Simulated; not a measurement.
Zr, response to strain

The parent structure is Zr in the hcp (Mg type) structure (space group P6_3/mmc, No. 194; a = 3.1825 Å, c = 5.1235 Å; relaxed with 0.1 eV smearing). Axes: x lies along a and z along c of the hexagonal cell.

Strains are applied to the cell and any free atomic positions relax.

Computed with PBEsol (plane waves to 420 eV, PAW, without spin-orbit coupling).

Candidates:
(a) uniaxial strain ε_zz = −0.50 %
(b) uniaxial strain ε_zz = +2.50 %
(c) uniaxial strain ε_zz = +1.50 %
(d) uniaxial strain ε_zz = +2.00 %
(e) uniaxial strain ε_zz = +3.00 %

Notes on the quantities. energy relative to the base: free energy F.

Question: Order them by energy relative to the base, lowest first.

Answer: (a) uniaxial strain ε_zz = −0.50 % (+0.3 meV/atom), (c) uniaxial strain ε_zz = +1.50 % (+2.6 meV/atom), (d) uniaxial strain ε_zz = +2.00 % (+4.6 meV/atom), (b) uniaxial strain ε_zz = +2.50 % (+7.1 meV/atom), (e) uniaxial strain ε_zz = +3.00 % (+10 meV/atom)

Stability against distortions was not tested. All final runs are without spin polarisation.

The program is a first-principles code.
